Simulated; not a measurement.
An ideal cubic perovskite cell is held by its symmetry; such compounds can tilt or shift off centre at room temperature.

The gap is the functional's own, uncorrected, and κ follows it; spin-orbit coupling is left out. Mid-gap values are interpolated between the computed energies.

A. LaAlO3 (Pm-3m, cubic perovskite, 5 atoms a cell, 10.8 Å³ an atom), along the normal of (111)
B. CaTe (Fm-3m, rock salt, 2 atoms a cell, 32.6 Å³ an atom), along the normal of (111)
C. Na$_{2}$O (Fm-3m, anti-fluorite, 3 atoms a cell, 13.8 Å³ an atom), along the normal of (111)

Order them by mid-gap decay constant of the slowest evanescent state (highest first) at the level r2SCAN.

A (0.37 1/Å), C (0.27 1/Å), B (0.18 1/Å)
